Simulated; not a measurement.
Consider interstitial O in polar orthorhombic HfO2, neutral cell. Calculation: PBE, PAW (plane waves to 420 eV).

96-site cell at the relaxed PBE lattice, the Γ point alone, smearing 0.01 eV, spin-restricted, no finite-size correction. No zero-point or tunnelling terms. Spin-orbit coupling is left out. The host's phase is taken as given; its stability against other phases was not computed. The charge state is imposed; whether it is stable for some Fermi level was not computed. Sites that were not tried may lie lower.

Barriers: single points on a 2×2×2 k-point mesh shifted by half a step at the bands' geometries.

The step: several atoms move together, O the farthest (the defect passes to an equivalent site); the atom moves 1.82 Å along (0.26, -0.05, 0.23) of the unit cell; the moving atom starts with neighbours Hf at 2.08, Hf at 2.12; O at 1.47 Å and ends with Hf at 2.11, Hf at 2.18; O at 1.47 Å.

Task: Estimate the migration barrier of this step that PBE, PAW returns for this input.

Result: 0.90 eV, the same both ways. At the saddle the moving atom has neighbours Hf at 2.04, Hf at 2.20; O at 1.73, O at 2.03 Å. The program found a first-order saddle point.
